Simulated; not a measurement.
# Response to strain in AlAs

The parent structure is AlAs in the zinc blende structure (space group F-43m, No. 216).

```
CELL_PARAMETERS angstrom
      0.00000     2.83713     2.83713
      2.83713     0.00000     2.83713
      2.83713     2.83713     0.00000
ATOMIC_POSITIONS crystal
  As 0.75000 0.75000 0.75000
  Al 0.00000 0.00000 0.00000
```

Strains are applied to the cell and any free atomic positions relax.

Calculations: PBEsol, PAW, 420 eV (no SOC), earlier PAW set.

```
isotropic strain (%)  pressure (GPa)
--------------------  --------------
-5.69                           18.3
-3.88                           11.0
-2.97                              ?
0                                0.0
1.4                             -2.7
```

Problem. Fit P = P₀ − Bδ + Cδ² with δ = (1 + ε)³ − 1 to the rows shown and predict the withheld row.

Solution. Least squares on the printed values gives P₀ = -0.1 GPa, B = 70.0 GPa, C = 273 GPa (largest residual 0.1 GPa); this predicts 8.0 GPa, and the run gives 7.9 GPa, in agreement.

No phonon test of stability was made.
